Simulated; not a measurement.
## How the band gap of tetragonal perovskite PbTiO₃ moves with the method

No measured gap is used here.

PBE-D3(BJ) is at its own relaxed cell (a = 3.87 Å, c = 4.37 Å, 13.07 Å³/atom), which is much more elongated than the measured cell (a = 3.90 Å, c = 4.15 Å) used for the other two levels.

Task: Put these levels in order of the band gap that they give for tetragonal perovskite PbTiO₃, smallest first: PBE+SOC, PBE-D3(BJ), dielectric-dependent PBE hybrid.

Result: PBE+SOC (1.71 eV), PBE-D3(BJ) (1.83 eV), dielectric-dependent PBE hybrid (2.78 eV)

The first two levels differ in cell as well as in spin–orbit coupling, so the difference between their gaps is not the effect of the coupling alone.

Computed values are for a static lattice. Spin–orbit coupling is included only where a level's name says +SOC; with heavier elements it mostly lowers gaps and can invert bands.  Values are at the measured cell (atoms relaxed with PBEsol); PBE-D3(BJ) at the level's own relaxed cell. Cutoffs and k meshes differ between the levels. The program's density-functional and Hartree–Fock values are scalar-relativistic unless marked +SOC, with PAW data made under PBE.
